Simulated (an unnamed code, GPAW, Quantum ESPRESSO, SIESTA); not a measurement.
## One structure in several programs: Zr2HC (P3m1, 4 atoms in the cell)

Self-consistent single point.

```yaml
crystal:
  lattice:
    - [3.34191, 0.00000, 0.00000]
    - [-1.67095, 2.89418, 0.00000]
    - [0.00000, 0.00000, 5.46510]
  atoms:
    - { symbol: Zr, position: [0.00000, 0.00000, 0.76577] }
    - { symbol: Zr, position: [0.33333, 0.66667, 0.23473] }
    - { symbol: H, position: [0.00000, 0.00000, 0.38768] }
    - { symbol: C, position: [0.66667, 0.33333, 0.99582] }
```

Shared settings, as the unnamed code writes them: kpoints.mp_grid.grid = 13 13 7; scf.occupations.method = fermi_dirac; scf.occupations.width = 0.0073 Ry. Potentials and cutoffs stand in the table.

```
code                                                                                                                                 model  pressure (GPa)  largest force (eV/Å)       cutoff
----------------  ------------------------------------------------------------------------------------------------------------------------  --------------  --------------------  -----------
unnamed                                                                                                LDA (PW92), PAW files made with PBE           -7.20                 0.401      30.9 Ry
SIESTA            LDA PW92, numerical atomic orbitals DZP, PseudoDojo LDA standard norm-conserving potentials (rewritten from UPF to PSML)           -7.69                 0.225  grid 300 Ry
GPAW                                                                         LDA (Perdew-Wang 92), GPAW PAW datasets LDA (gpaw-data 1.0.1)               –                 0.468       950 eV
Quantum ESPRESSO                                                                       LDA (PZ), GBRV 1.5 ultrasoft (LDA) pseudopotentials           -7.20                 0.398        40 Ry
```

Size of the force on each atom (eV/Å): Sizes of forces hide their directions.

```tsv
code	Zr1	Zr2	H3	C4
unnamed code	0.401	0.400	0.042	0.043
SIESTA	0.225	0.199	0.052	0.072
GPAW	0.468	0.463	0.041	0.045
Quantum ESPRESSO	0.398	0.397	0.041	0.042
```

A dash marks a value that a program does not give, or that is left out as unsure.

The spread over the programs that give each value: pressure within 0.49 GPa; largest force within 0.243 eV/Å.

SIESTA uses small atom-centred bases, whose incompleteness enters pressures, forces and empty levels differently from a plane-wave cutoff. The unnamed code's pressure is given at a fixed set of plane waves, as the other plane-wave codes print theirs; with its correction for the finite basis it is -7.10 GPa. The pressure of GPAW is left out: its cutoff lies under the one at which its stress was checked. The same LDA comes in different parametrisations, which differ slightly. In the force vectors, SIESTA (by 0.200) lies more than 0.08 eV/Å from the median of the plane-wave programs.

The starting cell comes from a database of computed structures (which also holds hypothetical and non-ambient phases and stackings), without a prior relaxation at this level.

Left out of this page: Elk (not drawn, or without a comparable value).

Keys are those of the unnamed code.
